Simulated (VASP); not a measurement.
AlB2: stress against strain

AlB2 (AlB2 type, P6/mmm, 8.590 Å³/atom and stress up to 0.21 GPa in the relaxed cell, c along z) under an equal strain ε along x and y, with z held. PBE in VASP (plane waves, PAW), 600 eV, 18×18×14 Γ-centred mesh, Methfessel-Paxton smearing 0.10 eV; ions are relaxed, or left where forces stay under 0.02 eV/Å, within the symmetry of each cell. Stress is positive for a compressed cell.

Here s stands for strain and y for stress xx.

| strain (%) | stress xx (GPa) |
|---|---|
| -1.50 | 10.91 |
| -0.50 | 3.63 |
| 0.00 | 0.21 |
| 0.50 | -2.86 |
| 1.00 | -5.78 |
| 1.50 | -8.65 |
| 3.00 | ? |

Fit y of the 6 rows that show it with a straight line. Means: s 0.16667, y -0.423. About the means, the sum of products is -37.942 and the sum of squares of s is 5.8333; the slope is their ratio. Least squares gives y = 0.661 - 6.5043·s. Residuals (row less fit): 0.493, -0.283, -0.451, -0.269, 0.063, 0.445; standard error 0.447 (degrees of freedom: 4). The slope gives the elastic constants C11 + C12 = about 650 GPa.

### Question
Predict the withheld y at s = 3.00 from the fit, and compare with the calculation.

### Answer
y = 0.661 - 6.5043 × 3.0 = -18.852 GPa. The calculation gives -17.08 GPa, 1.772 GPa above the prediction (6.3 % of the range of y in the table). The row lies outside the fitted rows, so this is an extrapolation. From the scatter of the fitted rows alone, a prediction at this place has a standard error of 0.714 GPa, so the miss is 2.5 times that.

A polynomial of degree 2 through the 10 other runs of the series gives -16.74 there, so most of the miss is curvature that the fit leaves out. In a metal these values are sensitive to mesh and smearing; energies are taken to zero smearing, stresses follow the free energy. For AlB2: the electron count is odd and the run is not spin-polarised, which forces a metal. Rows are the converged runs of the series near zero and its far end, less any whose ions stayed unrelaxed beside relaxed ones; series whose fitted rows scatter by over a few per cent of the range, as at a crossing or softening among them, aren't shown in this form. Most that stay on the fit to the last digits aren't either.
